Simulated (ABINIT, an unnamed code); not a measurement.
An unnamed-code input for a self-consistent single point of MnS (Fm-3m, 2 atoms in the cell) (DFT, PBE, plane waves, PAW files):

Unnamed-code input:
```yaml
crystal:
  lattice:
    - [0.000000, 2.480250, 2.480250]
    - [2.480250, 0.000000, 2.480250]
    - [2.480250, 2.480250, 0.000000]
  atoms:
    - { symbol: S, position: [0.000000, 0.000000, 0.000000] }
    - { symbol: Mn, position: [0.500000, 0.500000, 0.500000], spin: 4.0 }
basis:
  ecutwfc: 420.0
kpoints:
  mp_grid:
    grid: [9, 9, 9]
hamiltonian:
  xc: pbe
  pseudopotentials:
    paw: { folder: ./paw }
    kind: paw
magnetization:
  spin_polarized: true
scf:
  occupations:
    method: gaussian
    width: 0.2
output:
  forces: true
  eigenvalues: true
  stress: true
```

### Question
Translate this input to ABINIT.

### Answer
This is the input that was run; spellings and numerical settings could be chosen otherwise.

```
# MnS, PseudoDojo nc-sr-05 PBE standard
pp_dirpath "./"
pseudos "S.upf, Mn.upf"
acell 6.6284093793 6.6284093793 6.6284093793
rprim
        -0.0000000000    0.7071067812    0.7071067812
         0.7071067812    0.0000000000    0.7071067812
         0.7071067812    0.7071067812    0.0000000000
natom 2
ntypat 2
znucl 16 25
typat 1 2
xcart
         0.0000000000    0.0000000000    0.0000000000
         4.6869932206    4.6869932206    4.6869932206
ecut 48
nsppol 2
spinat
      0 0 0
      0 0 4
occopt 7
tsmear 0.2 eV
nband 18
kptopt 1
ngkpt 9 9 9
nshiftk 1
shiftk 0 0 0
nstep 80
toldfe 1.0e-09
prtwf 0
prtden 0
prtvol 1
enunit 1
```

Basis settings and potentials, where a program has them, do not carry over. This input uses DFT, PBE, plane waves, norm-conserving pseudopotentials (PseudoDojo nc-sr-05 PBE standard). Both were run: pressure 4.36 GPa in the unnamed code and 6.49 in ABINIT; size of the net moment 2.07 μB/atom in the unnamed code and 2.14 in ABINIT. The unnamed code's pressure is the one without its finite-basis correction.

On the unnamed code: the starting cell was generated: these elements placed on a structure prototype, without a prior relaxation; it need not be a known phase or ordering of this composition. Its lattice was rescaled by a random factor within 2.5 % of one. With one magnetic atom in the cell only a parallel order is possible. With a pressure of about 4.4 GPa the cell is away from its equilibrium volume at this level.

On ABINIT: the starting cell was generated: these elements placed on a structure prototype, without a prior relaxation; it need not be a known phase or ordering of this composition. Its lattice was rescaled by a random factor within 2.5 % of one. With one magnetic atom in the cell only a parallel order is possible. With a pressure of about 6 GPa the cell is away from its equilibrium volume at this level.
